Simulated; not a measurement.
Consider Rb in the bcc (W type) structure (space group Im-3m, No. 229; a = 5.571 Å; relaxed with 0.1 eV smearing). Axes: x, y, z lie along the cube axes.

Computed with an electronic-structure code, PBEsol, PAW, cutoff 420 eV, spin-orbit coupling left out.

Now apply this change: uniaxial strain ε_zz = −0.50 %, all other strain components held at zero, atoms relaxed at fixed cell.

How does this affect the stress?

The stress (xx, yy, zz, yz, xz, xy; compression positive) goes from nearly zero to (0.014, 0.014, 0.017, 0, 0, 0) GPa.

Predict the new energy relative to the base.

The energy is nearly the same.

No phonon test of stability was made. The final runs are not spin-polarised.
